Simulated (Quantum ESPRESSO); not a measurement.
Convergence study of the k-point mesh for CdSe (P3m1, 4 atoms in the cell)

```
CELL_PARAMETERS angstrom
      4.28710     0.00000     0.00000
     -2.14355     3.71274     0.00000
      0.00000     0.00000     6.98897
ATOMIC_POSITIONS crystal
  Cd 0.66667 0.33333 0.50715
  Cd 0.33333 0.66667 0.00000
  Se 0.66667 0.33333 0.87600
  Se 0.33333 0.66667 0.37600
```

Computed with PBEsol, GBRV 1.5 ultrasoft (PBESOL) pseudopotentials (plane waves; Quantum ESPRESSO).

Base settings: ecutwfc = 40 Ry; ecutrho = 200 Ry; occupations = smearing; smearing = fd; degauss = 0.0036749 Ry; potentials = {Cd: cd_pbesol_v1.uspp.F.UPF, Se: se_pbesol_v1.uspp.F.UPF}; K_POINTS = automatic 3 3 2 0 0 0; conv_thr = 1e-10 Ry; mixing_beta = 0.4.

The second cell is the first with its lattice scaled by 0.98.

Only quantities that move along the ladder and can be compared are tabulated.

The count of work is k-points × plane waves × bands × iterations; it is no time. Core times come from one kind of shared machine, to one figure; runs under 30 s give none.

The starting cell has typed, rounded lattice constants, without a prior relaxation at this level. Its lattice was rescaled by up to half a per cent. One atom was moved a little off its site on purpose.

Steps (K_POINTS): automatic 2 2 1 0 0 0; automatic 3 3 2 0 0 0; automatic 4 4 2 0 0 0; automatic 4 4 3 0 0 0; automatic 6 6 3 0 0 0; automatic 7 7 4 0 0 0; automatic 9 9 5 0 0 0; automatic 12 12 6 0 0 0; automatic 14 14 8 0 0 0; automatic 17 17 9 0 0 0.

**Question.** What is the coarsest K_POINTS that holds the forces within 0.01 eV/Å of the last step, with all finer ones?

**Answer.** automatic 6 6 3 0 0 0, at 0.065 of the last step's count of work and about 0.1 of the last step's time; the step before is off by 0.016 eV/Å.

**Question.** What is the coarsest K_POINTS that holds the energy of the compressed cell less the first within 0.2 meV/atom of the last step, with all finer ones?

**Answer.** automatic 6 6 3 0 0 0, at 0.065 of the last step's count of work and about 0.1 of the last step's time; the step before is off by 1.4 meV/atom.

**Question.** What is the coarsest K_POINTS that holds the free energy within 1 meV/atom of the last step, with all finer ones?

**Answer.** automatic 7 7 4 0 0 0, at 0.11 of the last step's count of work and about 0.2 of the last step's time; the step before is off by 2.1 meV/atom.

| K_POINTS | free energy less the last step's (meV/atom) | energy of the compressed cell less the first (meV/atom) | pressure (GPa) | largest difference of a force vector from the last step's (eV/Å) | count of work / last | core time / last (rough) |
|---|---|---|---|---|---|---|
| automatic 2 2 1 0 0 0 | 261.14 | 41.09 | 1.91 | 0.191 | 0.0070 | – |
| automatic 3 3 2 0 0 0 | 57.42 | 32.62 | 1.10 | 0.059 | 0.021 | – |
| automatic 4 4 2 0 0 0 | 14.59 | 28.96 | 0.76 | 0.019 | 0.031 | 0.07 |
| automatic 4 4 3 0 0 0 | 14.21 | 29.34 | 0.81 | 0.016 | 0.032 | 0.08 |
| automatic 6 6 3 0 0 0 | 2.14 | 28.10 | 0.69 | 0.001 | 0.065 | 0.1 |
| automatic 7 7 4 0 0 0 | 0.67 | 27.97 | 0.68 | 0.001 | 0.11 | 0.2 |
| automatic 9 9 5 0 0 0 | 0.16 | 27.95 | 0.68 | 0.000 | 0.19 | 0.3 |
| automatic 12 12 6 0 0 0 | 0.03 | 27.97 | 0.68 | 0.000 | 0.38 | 0.4 |
| automatic 14 14 8 0 0 0 | 0.01 | 27.97 | 0.68 | 0.000 | 0.65 | 0.7 |
| automatic 17 17 9 0 0 0 | 0.00 | 27.97 | 0.68 | 0.000 | 1.0 | 1 |

The energy difference between the two cells stays within 1 meV/atom of the last step's from automatic 6 6 3 0 0 0 on, the total only from automatic 7 7 4 0 0 0 on: much of the error is common to both cells and cancels.

Two neighbours can agree and both be off: automatic 4 4 2 0 0 0 and automatic 4 4 3 0 0 0 differ by 0.38 meV/atom in the free energy, yet lie about 14 meV/atom from the last step.
